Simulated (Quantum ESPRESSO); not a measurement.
Input and output of a self-consistent single point for Sr3Sn2O7 (Cmcm, 24 atoms in the cell) (Quantum ESPRESSO)

Computed with PBEsol, GBRV 1.5 ultrasoft (PBESOL) pseudopotentials (plane waves; Quantum ESPRESSO).

The input file:

```fortran
&CONTROL
    calculation = 'scf'
    prefix = 'run'
    outdir = './tmp/'
    pseudo_dir = './'
    tprnfor = .true.
    tstress = .true.
/
&SYSTEM
    ibrav = 0
    nat = 24
    ntyp = 3
    ecutwfc = 40
    ecutrho = 200
    occupations = 'smearing'
    smearing = 'gaussian'
    degauss = 0.0036749
/
&ELECTRONS
    conv_thr = 1.0d-10
/
ATOMIC_SPECIES
Sr    87.6200  sr_pbesol_v1.uspp.F.UPF
Sn   118.7100  sn_pbesol_v1.4.uspp.F.UPF
O     15.9990  o_pbesol_v1.2.uspp.F.UPF
ATOMIC_POSITIONS {angstrom}
Sr   10.28958500    1.47043457    1.43230000
Sr   10.28958500   -1.47043457    4.29690000
Sr   14.13315658    1.51321992    1.43230000
Sr    6.44601342   -1.51321992    4.29690000
Sr   14.13315658   -1.51321992    4.29690000
Sr    6.44601342    1.51321992    1.43230000
Sn   12.31498691   -1.44535550    1.43230000
Sn    8.26418309    1.44535550    4.29690000
Sn   12.31498691    1.44535550    4.29690000
Sn    8.26418309   -1.44535550    1.43230000
O     1.72865028    0.00000000    0.00000000
O    18.85051972    0.00000000    0.00000000
O    18.85051972    0.00000000    2.86460000
O     1.72865028    0.00000000    2.86460000
O     8.01970255    0.00000000    2.86460000
O    12.55946745    0.00000000    2.86460000
O    12.55946745    0.00000000    0.00000000
O     8.01970255    0.00000000    0.00000000
O     4.05286174   -1.13877549    4.29690000
O    16.52630826    1.13877549    1.43230000
O     4.05286174    1.13877549    1.43230000
O    16.52630826   -1.13877549    4.29690000
O    10.28958500   -1.06406077    1.43230000
O    10.28958500    1.06406077    4.29690000
K_POINTS {automatic}
3 3 3  0 0 0
CELL_PARAMETERS {angstrom}
  10.28958500    -2.90267000     0.00000000
  10.28958500     2.90267000     0.00000000
   0.00000000     0.00000000     5.72920000
```

Output (repeated stretches shortened):

```
     Message from routine setup:
     using ibrav=0 with symmetry is DISCOURAGED, use correct ibrav instead
     G-vector sticks info
     --------------------
     sticks:   dense  smooth     PW     G-vecs:    dense   smooth      PW
     Sum        3399    2713    771               110387    78835   12013

     bravais-lattice index     =            0
     lattice parameter (alat)  =      20.2034  a.u.
     unit-cell volume          =    2309.4901 (a.u.)^3
     number of atoms/cell      =           24
     number of atomic types    =            3
     number of electrons       =       200.00
     number of Kohn-Sham states=          120
     kinetic-energy cutoff     =      40.0000  Ry
     charge density cutoff     =     200.0000  Ry
     scf convergence threshold =      1.0E-10
     mixing beta               =       0.7000
     number of iterations used =            8  plain     mixing
     Exchange-correlation= SLA  PW   PSX  PSC
                           (   1   4  10   8   0   0   0)

     crystal axes: (cart. coord. in units of alat)
               a(1) = (   0.962438  -0.271502   0.000000 )
               a(2) = (   0.962438   0.271502   0.000000 )
               a(3) = (   0.000000   0.000000   0.535882 )

     reciprocal axes: (cart. coord. in units 2 pi/alat)
               b(1) = (  0.519514 -1.841609  0.000000 )
               b(2) = (  0.519514  1.841609 -0.000000 )
               b(3) = ( -0.000000  0.000000  1.866084 )

     ./sr_pbesol_v1.uspp.F.UPF
     Pseudo is Ultrasoft + core correction, Zval = 10.0
     Using radial grid of  883 points,  6 beta functions with:
     Q(r) pseudized with  6 coefficients,  rinner =    1.400   1.400   1.400
                                                       1.400   1.400

     ./sn_pbesol_v1.4.uspp.F.UPF
     Pseudo is Ultrasoft + core correction, Zval = 14.0
     Using radial grid of  891 points,  6 beta functions with:
   [... lines left out ...]
        22        O      tau(  22) = (   1.5457909  -0.1065155   0.4019112  )
        23        O      tau(  23) = (   0.9624380  -0.0995271   0.1339704  )
        24        O      tau(  24) = (   0.9624380   0.0995271   0.4019112  )

     number of k points=     8  Gaussian smearing, width (Ry)=  0.0037
                       cart. coord. in units 2pi/alat
        k(    1) = (   0.0000000   0.0000000   0.0000000), wk =   0.0740741
        k(    2) = (   0.0000000   0.0000000   0.6220279), wk =   0.1481481
        k(    3) = (   0.1731713   0.6138697   0.0000000), wk =   0.2962963
        k(    4) = (   0.1731713   0.6138697   0.6220279), wk =   0.5925926
        k(    5) = (   0.3463427   0.0000000   0.0000000), wk =   0.1481481
        k(    6) = (   0.3463427   0.0000000   0.6220279), wk =   0.2962963
        k(    7) = (  -0.0000000  -1.2277394   0.0000000), wk =   0.1481481
        k(    8) = (  -0.0000000  -1.2277394   0.6220279), wk =   0.2962963

     Dense  grid:   110387 G-vectors     FFT dimensions: (  96,  96,  50)

     Smooth grid:    78835 G-vectors     FFT dimensions: (  81,  81,  48)

     Initial potential from superposition of free atoms

     starting charge     195.8152, renormalised to     200.0000

     negative rho (up, down):  3.907E-01 0.000E+00
     Self-consistent Calculation

     iteration #  1     ecut=    40.00 Ry     beta= 0.70
     Davidson diagonalization with overlap
     ethr =  1.00E-02,  avg # of iterations =  2.1

     negative rho (up, down):  3.844E-01 0.000E+00

     total energy              =   -1506.43236680 Ry
     estimated scf accuracy    <       6.01383275 Ry

     iteration #  2     ecut=    40.00 Ry     beta= 0.70
     Davidson diagonalization with overlap
     ethr =  3.01E-03,  avg # of iterations =  4.1

     negative rho (up, down):  3.908E-01 0.000E+00

     total energy              =   -1507.61069057 Ry
     estimated scf accuracy    <       8.76046733 Ry

     iteration #  3     ecut=    40.00 Ry     beta= 0.70
     Davidson diagonalization with overlap
     ethr =  3.01E-03,  avg # of iterations =  2.0

     negative rho (up, down):  3.945E-01 0.000E+00

     total energy              =   -1509.27020606 Ry
     estimated scf accuracy    <       0.19253953 Ry

   [... 10 blocks of this kind left out ...]

     iteration # 14     ecut=    40.00 Ry     beta= 0.70
     Davidson diagonalization with overlap
     ethr =  1.10E-13,  avg # of iterations =  4.9

     negative rho (up, down):  3.979E-01 0.000E+00

     total energy              =   -1509.35970722 Ry
     estimated scf accuracy    <          2.2E-10 Ry

     iteration # 15     ecut=    40.00 Ry     beta= 0.70
     Davidson diagonalization with overlap
     ethr =  1.08E-13,  avg # of iterations =  2.0

     negative rho (up, down):  3.979E-01 0.000E+00
     End of self-consistent calculation

          k = 0.0000 0.0000 0.0000 (  9869 PWs)   bands (ev):

   -23.6461 -23.6193 -23.5641 -23.5223 -23.5176 -23.5171 -11.6962 -11.6910
   -11.5586 -11.4068 -11.3599 -11.1332 -11.0778 -11.0771 -10.8624 -10.8588
   -10.8219 -10.8188 -10.8175 -10.8077 -10.8041 -10.7972 -10.7905 -10.7865
   -10.7808 -10.7691  -8.9689  -8.7847  -8.1235  -8.0282  -7.9875  -7.8542
    -7.4318  -7.3219  -7.1296  -6.9921  -6.8409  -6.7347  -6.2222  -5.9804
    -5.8440  -5.7468  -5.6743  -5.6674  -5.6096  -5.6095  -5.5718  -5.5561
    -5.5343  -5.5097  -5.4165  -5.4146  -5.2934  -5.2423  -5.1908  -5.1648
    -5.0582  -4.6225   0.4074   1.4406   3.8918   3.9688   4.0409   4.0921
     4.1001   5.3612   5.4727   5.5255   5.7618   6.2253   6.5630   6.6148
     6.7610   6.8544   7.0216   7.0863   7.1076   7.3262   7.4065   7.5673
     7.5674   7.5739   7.6567   7.6913   7.8707   7.8733   7.9686   7.9821
     8.0839   8.1160   8.1562   8.1975   8.2136   8.2753   8.2968   8.3160
     8.3431   8.3754   8.5357   8.5513  11.0311  12.9163  13.8925  13.9395
    14.0494  14.0777  14.7408  14.8270  14.8850  15.3125  15.4083  15.5720
    15.6140  15.8992  16.0904  16.0942  16.2716  16.3006  16.4014  16.4448

          k = 0.0000 0.0000 0.6220 (  9868 PWs)   bands (ev):

   -23.6391 -23.6257 -23.5522 -23.5287 -23.5209 -23.5185 -11.5753 -11.5705
   -11.5040 -11.4044 -11.3332 -11.2755 -11.2715 -11.1948 -10.8509 -10.8493
   -10.8289 -10.8281 -10.8124 -10.8016 -10.8005 -10.7985 -10.7912 -10.7867
   -10.7852 -10.7745  -8.8634  -8.6686  -8.4691  -8.2707  -7.6817  -7.5172
    -7.4486  -7.3910  -6.9565  -6.8954  -6.8446  -6.7702  -6.6938  -6.5570
    -5.7518  -5.7370  -5.6604  -5.6151  -5.5244  -5.5137  -5.5079  -5.4968
    -5.4412  -5.4330  -5.4160  -5.3834  -5.3621  -5.2647  -5.0414  -4.9997
    -4.9951  -4.7228   1.0007   1.8970   2.4621   3.0614   4.7471   4.8460
     4.8703   5.2742   5.9116   5.9567   5.9679   6.2469   6.3726   6.4372
     6.5739   6.6389   6.8034   6.8589   6.9461   7.0789   7.1782   7.1830
     7.2896   7.3029   7.3357   7.5929   7.6059   7.7295   7.7729   7.9174
   [... lines left out ...]
     the Fermi energy is     9.6644 ev
!    total energy              =   -1509.35970722 Ry
   [... lines left out ...]
     atom   13 type  3   force =     0.00287077    0.00000000    0.00000000
     atom   14 type  3   force =    -0.00287077   -0.00000000   -0.00000000
     atom   15 type  3   force =    -0.00442156    0.00000000   -0.00000000
     atom   16 type  3   force =     0.00442156    0.00000000    0.00000000
     atom   17 type  3   force =     0.00442156    0.00000000    0.00000000
     atom   18 type  3   force =    -0.00442156    0.00000000    0.00000000
     atom   19 type  3   force =     0.00650379    0.00219450    0.00000000
     atom   20 type  3   force =    -0.00650379   -0.00219450    0.00000000
     atom   21 type  3   force =     0.00650379   -0.00219450    0.00000000
     atom   22 type  3   force =    -0.00650379    0.00219450    0.00000000
     atom   23 type  3   force =     0.00000000    0.00522890    0.00000000
     atom   24 type  3   force =     0.00000000   -0.00522890    0.00000000

     Total force =     0.019951     Total SCF correction =     0.000012

     negative rho (up, down):  3.979E-01 0.000E+00
          total   stress  (Ry/bohr**3)                   (kbar)     P=       -9.19
  -0.00008374   0.00000000   0.00000000          -12.32        0.00        0.00
   0.00000000  -0.00005619   0.00000000            0.00       -8.27        0.00
   0.00000000   0.00000000  -0.00004740            0.00        0.00       -6.97

   JOB DONE.
```

The run converged in 15 iterations.

The starting cell comes from a database of computed structures (which also holds hypothetical and non-ambient phases and stackings), without a prior relaxation at this level.

Cost on one core of a shared machine: roughly 10 min.
